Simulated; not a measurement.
The reference is Zr in the diamond structure (space group Fd-3m, No. 227; a = 6.2877 Å; a hypothetical phase, not in the database extracts checked; relaxed with 0.1 eV smearing).

Structures relaxed with DFT with PBE, PAW potentials and a 420 eV plane-wave cutoff, no spin-orbit coupling.

Base:

Simulated powder pattern, Cu Kα1, λ = 1.54056 Å (kinematic, ideal powder, no thermal factors, no anomalous dispersion; the 8 strongest lines at most, above 2 %, up to 2θ = 90°):

| 2θ (°) | I/Imax (%) | hkl |
|---|---|---|
| 24.50 | 100 | (111) |
| 40.55 | 78 | (220) |
| 47.95 | 48 | (311) |
| 58.68 | 13 | (400) |
| 64.55 | 19 | (331) |
| 73.76 | 26 | (422) |
| 79.07 | 15 | (333) |
| 87.74 | 8.7 | (440) |

The change: every lattice vector is shortened by 1.97 %; the atoms relax in the strained cell.

**Question.** Predict the new powder pattern.

**Answer.** 
Simulated powder pattern, Cu Kα1, λ = 1.54056 Å (kinematic, ideal powder, no thermal factors, no anomalous dispersion; the 8 strongest lines at most, above 2 %, up to 2θ = 90°):

```tsv
2θ (°)	I/Imax (%)	hkl
25.00	100	(111)
41.40	78	(220)
48.97	47	(311)
59.98	13	(400)
66.01	19	(331)
75.50	26	(422)
80.99	14	(333)
89.97	8.7	(440)
```

The indices refer to the base's conventional cell; one index is shown for lines that coincide.

No phonon test of stability was made. The final runs are not spin-polarised. Zr has a high density of states at the Fermi level and may be magnetic at this level.
